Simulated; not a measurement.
## Response to strain in AlAs

Start from AlAs in the zinc blende structure (space group F-43m, No. 216).

```
AlAs
1.0
    0.00000     2.83826     2.83826
    2.83826     0.00000     2.83826
    2.83826     2.83826     0.00000
As Al
1 1
Direct
  0.75000   0.75000   0.75000
  0.00000   0.00000   0.00000
```

Cartesian axes are those of the cell as printed.

Strains are applied to the cell and any free atomic positions relax; under biaxial strain the out-of-plane vector relaxes too.

The values are results of r2SCAN (plane waves to 500 eV, PAW, no SOC), earlier PAW set, not measurements.

Candidates:
(a) biaxial strain +1.20 %, plane normal [001], relaxed out of plane
(b) isotropic strain −5.08 %
(c) tensor shear ε_yz = +2.77 %
(d) isotropic strain +1.67 %

For the base:

The band gap is 1.81 eV.

Task: Order them by band gap, lowest first.

Result: (c) tensor shear ε_yz = +2.77 % (1.40 eV), (b) isotropic strain −5.08 % (1.53 eV), (a) biaxial strain +1.20 %, plane normal [001], relaxed out of plane (1.68 eV), (d) isotropic strain +1.67 % (1.88 eV)

No phonon test of stability was made.

The program is an electronic-structure code.
